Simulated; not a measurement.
Registries of Zr-slab on MoS2 (MoS2 trigonal-prismatic (1H); layers strained to one cell); energies are over the lowest registry tried, which need not be among these:

A. antiparallel, shifted by (2/3,1/3), started at 2.9 Å; facing Zr over Mo, second Zr layer over the empty hollow
B. antiparallel, shifted by (1/3,2/3), started at 2.9 Å; facing Zr over the empty hollow, second Zr layer over S
C. parallel, no shift, started at 2.9 Å; facing Zr over Mo, second Zr layer over S
D. parallel, shifted by (2/3,1/3), started at 2.9 Å; facing Zr over the empty hollow, second Zr layer over Mo
E. parallel, shifted by (1/3,2/3), started at 2.9 Å; facing Zr atop S

Levels used, each named beside its values: PBE+D3(BJ) (plane waves to 420 eV, PAW); PBE (plane waves to 420 eV, PAW); r2SCAN (plane waves to 500 eV, PAW). Geometries and values that name no level are of the first. No spin–orbit coupling; the runs are not spin-polarised. A dipole correction is on.

Q: Order them by energy over the lowest registry, lowest first.

A: C (0.0 meV/Å²), A (10.0 meV/Å²), B (70.7 meV/Å²), D (71.2 meV/Å²), E (76.0 meV/Å²). B and D nearly tie.
